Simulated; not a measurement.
Mg_Si in 4H silicon carbide: one set of geometries, relaxed with PBE, evaluated (PAW, plane waves to 420 eV, 500 eV under r2SCAN) with PBE, r2SCAN.

Details: 96-site cell; 2×2×2 shifted k-points; start: the Si(k) site; the neutral defect is in a broken-symmetry state, with opposed local moments that sum to zero; charged states image-corrected; energies good to tenths of an eV; flagged in the runs: a host whose relaxation on this sampling wasn't shown to rest.

| quantity | PBE | r2SCAN |
|---|---|---|
| host gap (eV) | 2.23 | 2.59 |
| ε(0/−1) above the VBM (eV) | 0.30 | 0.37 |
| ε(−1/−2) above the VBM (eV) | 0.91 | 0.98 |
| neutral formation energy against hcp Mg, silicon (eV) | 4.38 | 4.39 |
| largest moment on one atom at charge 0 (μB) | 0.19 | 0.26 |
| largest moment on one atom at charge −1 (μB) | 0.14 | 0.17 |

PBE narrows the gap by 0.36 eV against r2SCAN, the highest level run, and puts the levels 0.070 eV lower above the valence-band maximum on average.

The program is an electronic-structure code.
